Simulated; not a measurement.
Take SiO2 in the rutile structure (space group P4_2/mnm, No. 136; a = 4.236 Å, c = 2.690 Å) as the base.

Level of theory: PBE (plane waves to 420 eV, PAW, no SOC).

Base values:

The volume per atom is 8.05 Å³ and the band gap is 5.04 eV.

Modification: every O is replaced by S, then cell and atoms are relaxed.

Problem. What does the calculation give for the volume per atom after the change?

Solution. The volume per atom grows by 10.145 Å³, from 8.05 Å³ to 18.19 Å³.

Problem. Predict the new band gap.

Solution. The band gap changes from 5.04 eV to zero.

Stability against distortions was not tested. As relaxed here, SiS2 is a hypothetical phase, not in the database extracts checked. All final runs are without spin polarisation. The zero or small gap of SiS2 can change with the level of theory.

The program is an electronic-structure code.
